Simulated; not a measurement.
Base system: TiB2 (space group P6/mmm, No. 191; a = 2.994 Å, c = 3.160 Å).

All numbers come from LDA (PAW, no SOC).

Base values:

The pressure is 0.0 GPa and the band gap comes out as zero.

One thing is altered: an isotropic linear strain of −3.00 %; the atoms relax in the strained cell.

Estimate the effect on the pressure, energy relative to the base and band gap.

The pressure (mean of the normal stresses, compression positive) goes from zero to 30.6 GPa; the energy grows by 63 meV/atom; the band gap is still zero.

A case with no gap was solved on a k-mesh chosen for an insulator, which is coarse for it. Stability against distortions was not tested. All final runs are without spin polarisation.
